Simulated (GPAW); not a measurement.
Variants of one calculation on CsMnSb (P4/nmm, 6 atoms in the cell)

```xyz
6
Lattice="4.7448 0.0000 0.0000 0.0000 4.7448 0.0000 0.0000 0.0000 9.2350" Properties=species:S:1:pos:R:3 pbc="T T T"
Cs     2.3724     0.0000     6.0701
Cs     0.0000     2.3724     3.1648
Mn     2.3724     2.3724     0.0000
Mn     0.0000     0.0000     0.0000
Sb     2.3724     0.0000     1.4670
Sb     0.0000     2.3724     7.7680
```
Moments meant for the start (each program seeds them in its own way; μB, in the order of the atoms Cs Cs Mn Mn Sb Sb): 0.0 0.0 4.0 4.0 0.0 0.0.

Base run A: PBEsol, GPAW PAW datasets PBEsol (made by gpaw-setup) (GPAW), self-consistent single point.

Its settings: spinpol = true; mode = pw; ecut = 800 eV; xc = PBEsol; kpts = 4 4 2; mesh shift (steps) = 0.5 0.5 0.5; occupations.name = marzari-vanderbilt; occupations.width = 0.05 eV; nbands = -12; convergence.density = 1e-05 e/electron; symmetry.symmorphic = false; symmetry.tolerance = 0.0005; maxiter = 120.

The starting cell comes from a database of computed structures (which also holds hypothetical and non-ambient phases and stackings), without a prior relaxation at this level. Its lattice was rescaled by a random factor within 2.5 % of one. Spin-orbit coupling is off. The magnetic order is the one reached from the typed start; others were not searched systematically. Without a gap this mesh is coarse (it stands for a supercell whose shortest vector is 18 Å).

ΔF is the free energy per atom less that of run A. 

Runs:
- B: convergence.density: 1e-05 e/electron → 0.0002 e/electron; convergence.energy: default → 1e-05 eV/electron; convergence.eigenstates: default → 1e-09
- C: ecut: 800 eV → 1400 eV
- D: occupations.width: 0.05 eV → 0.3 eV
- E: nbands: -12 → -4
- F: occupations.fixmagmom: default → true
- G: mixer.beta: default → 0.01
- H: symmetry.symmorphic: false → default; symmetry.tolerance: 0.0005 → default; symmetry: default → off
- I: convergence.density: 1e-05 e/electron → 0.001 e/electron; convergence.energy: default → 0.005 eV/electron; convergence.eigenstates: default → 4e-06

```tsv
run	ΔF (meV/atom)	pressure (GPa)	largest force (eV/Å)	size of the net moment (μB/atom)	k-points
A	0.00	-1.23	0.197	1.50	3
B	0.00	-1.23	0.199	1.50	3
C	-0.41	-1.22	0.197	1.50	3
D	-1.34	-1.21	0.166	1.50	3
E	0.00	-1.23	0.197	1.50	3
F	17.4	-2.41	0.424	1.33	3
G	0.00	-1.23	0.196	1.50	3
H	0.00	-1.24	0.196	1.50	32
I	-0.13	-1.16	0.195	1.50	3
```

Run D against A: The free energy drops by 1.3 meV/atom, the pressure moves little (-1.23 to -1.21 GPa), the largest force goes from 0.197 to 0.166 eV/Å and the size of the net moment stays at 1.50 μB/atom.

Run F against A: The free energy goes up by 17.4 meV/atom, the pressure goes from -1.23 to -2.41 GPa, the largest force goes from 0.197 to 0.424 eV/Å and the size of the net moment goes from 1.50 to 1.33 μB/atom.

Run C against A: The free energy stays essentially unchanged (within 1 meV/atom), the pressure hardly changes (-1.23 to -1.22 GPa), the largest force stays at 0.197 eV/Å and the size of the net moment stays at 1.50 μB/atom.
